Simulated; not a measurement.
Effect of Te → Sn on Te

The reference is Te (space group P3_121, No. 152; a = 4.3166 Å, c = 5.9549 Å; made of chains).

Modification: full substitution Te → Sn; the structure is relaxed again.

Computed with DFT with PBEsol, PAW potentials and a 420 eV plane-wave cutoff, spin-orbit coupling left out. Settings: 15×15×15 k-points, 0.05 eV Fermi–Dirac smearing, for the changed cell.

```csv
quantity,base,changed,shift
volume per atom,32.03 Å³,27.83 Å³,-4.20 Å³
density,6.62 g/cm³,7.08 g/cm³,+0.468 g/cm³
band gap,about 0.01 eV,zero,closes
```

With Te present, leaving out spin-orbit coupling can change the band edges. Stability against distortions was not tested. As relaxed here, Sn is a hypothetical phase, not in the database extracts checked. Sn (to R-3m) changed shape or symmetry markedly on relaxing and may have left the parent's structure type. No dispersion term is included in the PBEsol runs. A zero or small gap of Te can be the functional's error rather than a property of the material.
